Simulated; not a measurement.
The parent structure is AlAs in the wurtzite structure (space group P6_3mc, No. 186; a model cell, its experimental status unchecked).

```xyz
4
Lattice="4.0054 0.0000 0.0000 -2.0027 3.4688 0.0000 0.0000 0.0000 6.5889" Properties=species:S:1:pos:R:3 pbc="T T T"
Al     2.0027     1.1563     6.5873
Al     0.0000     2.3125     3.2929
As     2.0027     1.1563     4.1210
As     0.0000     2.3125     0.8265
```

Method: r2SCAN/PAW, no SOC.

Before the change:

- Valence-band top at Γ: 0.00, 0.00, -0.14 eV
- Band gap: 2.14 eV
- Gap character: indirect, Γ → M

The change: Ga takes the place of Al on all its sites, then cell and atoms are relaxed.

Question: Estimate the effect on the valence-band top at Γ.

Answer: The valence-band top at Γ (three highest levels, from the VBM) changes from 0.00, 0.00, -0.14 eV to 0.00, 0.00, -0.19 eV.

Question: Predict the new band gap.

Answer: The band gap drops by 1.171 eV to 0.96 eV.

Question: How does this affect the gap character?

Answer: The gap character goes from indirect, Γ → M to direct at Γ.

Whether these cells are dynamically stable was not tested. For GaAs in this form, whether it has been made was not checked. This is not the structure that GaAs has at room temperature and ambient pressure. This is not the structure that AlAs has at room temperature and ambient pressure.
